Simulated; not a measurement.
Data:

```yaml
crystal:
  lattice:
    - [1.67496, -5.17081, 0.00000]
    - [1.67496, 5.17081, 0.00000]
    - [0.00000, 0.00000, 3.82668]
  atoms:
    - { symbol: P, position: [0.89276, 0.10724, 0.05702] }
    - { symbol: P, position: [0.10724, 0.89276, 0.94298] }
    - { symbol: P, position: [0.39276, 0.60724, 0.44298] }
    - { symbol: P, position: [0.60724, 0.39276, 0.55702] }
```

No spin polarisation.

Calculations: PBEsol-D3(BJ) (plane waves to 420 eV, PAW, no spin-orbit coupling). Settings: 15×15×12 k-points, 0.05 eV Fermi–Dirac smearing.

Predict the space group, band gap and pressure.

The space group is Cmce (No. 64) and the band gap is zero. The pressure (mean of the normal stresses, compression positive) is -1.5 GPa.

The cells carry an imposed strain or load. Whether these cells are dynamically stable was not tested. The cell was made from P in the black-P type structure (space group Cmce, No. 64; layered, stacked along the Cartesian y axis) by this change: uniaxial strain ε_yy = +4.48 %, with the other cell strains held at zero and the atoms relaxed. The strain doesn't cause the zero gap: the unstrained cell, relaxed at the same level, has none either. That relaxation shortened the z axis from 4.38 Å to 3.83 Å, far too short for real black phosphorus, which is a semiconductor at ambient pressure.

The program is a quantum-chemistry and plane-wave code.
